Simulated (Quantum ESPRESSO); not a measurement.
# A series of runs on GaP (F-43m, 2 atoms in the cell)

```xyz
2
Lattice="-2.6827 0.0000 2.6827 0.0000 2.6827 2.6827 -2.6827 2.6827 0.0000" Properties=species:S:1:pos:R:3 pbc="T T T"
Ga     0.0000     0.0000     0.0000
P     -1.3414     1.3414     1.3414
```

Base run A: PBE, PseudoDojo standard norm-conserving (PBE) pseudopotentials (Quantum ESPRESSO), self-consistent single point.

Its settings: ecutwfc = 80 Ry; occupations = fixed; potentials = {Ga: Ga.upf, P: P.upf}; K_POINTS = automatic 6 6 6 0 0 0; nbnd = 13; conv_thr = 1e-09 Ry.

The starting cell comes from a database of computed structures (which also holds hypothetical and non-ambient phases and stackings), without a prior relaxation at this level. Its lattice was rescaled by a random factor within 2.5 % of one. In the base run, with a pressure of about 7 GPa the cell is away from its equilibrium volume at this level.

ΔF is the free energy per atom less that of run A. A dash stands where there is no value to compare (another energy zero or no entropy term, no result, no spin, no clean gap, or a mesh too coarse for one). Absolute energies have different zeros for different potentials, functionals, Hubbard and dispersion terms and are not compared across them. In runs B and F both atoms were shifted together by a small vector, which leaves the crystal unchanged, but the code then used no symmetry beyond the identity. They therefore have 14 k-points where run C has 4 on the same mesh.

Run A gave: pressure (GPa) 7.23; gap on the mesh (eV) 1.550; k-points 16.

Runs:
- B: tstress: true → default; K_POINTS: automatic 6 6 6 0 0 0 → automatic 3 3 3 0 0 0; input_dft: default → hse; nqx1: default → 3; nqx2: default → 3; nqx3: default → 3 [HSE06]
- C: K_POINTS: automatic 6 6 6 0 0 0 → automatic 3 3 3 0 0 0
- D: K_POINTS: automatic 6 6 6 0 0 0 → automatic 4 4 4 0 0 0
- E: K_POINTS: automatic 6 6 6 0 0 0 → automatic 5 5 5 0 0 0
- F: tstress: true → default; K_POINTS: automatic 6 6 6 0 0 0 → automatic 3 3 3 0 0 0; input_dft: default → pbe0; nqx1: default → 3; nqx2: default → 3; nqx3: default → 3 [PBE0]

What does run B change against A?

The gap on the mesh goes from 1.550 to 2.319 eV.

What does run D change against A?

The free energy goes up by 65.7 meV/atom, the pressure goes from 7.23 to 7.72 GPa and the gap on the mesh goes from 1.550 to 1.528 eV.

What does run E change against A?

The free energy rises by 15.4 meV/atom, the pressure goes from 7.23 to 7.34 GPa and the gap on the mesh goes from 1.550 to 1.515 eV.

```csv
run,ΔF (meV/atom),pressure (GPa),gap on the mesh (eV),k-points
A,0.00,7.23,1.550,16
B,–,–,2.319,14
C,253.2,9.04,1.628,4
D,65.7,7.72,1.528,8
E,15.4,7.34,1.515,10
F,–,–,3.079,14
```
